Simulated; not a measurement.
# The (0001) surface of TiB2 in its 1x1 cell (cut with top plane 2 B, bottom plane 2 B), outermost plane spacing 1.61 Å in the ideal cut (one of several cuts of this face), with 2 B a cell over the bulk's ratio

The numbers are results of PBE (plane waves to 420 eV, PAW), not measurements.

Set-up: 11 atoms, B8Ti3, 9.7 Å thick at the start (thin: gaps and levels are the slab's own); mesh 14x14x1; 0.1 eV smearing; dipole correction on; all atoms relaxed; held to the start's symmetry, so lower structures may exist; no spin, no spin-orbit, no U.

The work function of the top face is 6.02 eV, the energy released by relaxation is 0.11 eV and the cost comes out as very roughly 90 core-seconds.
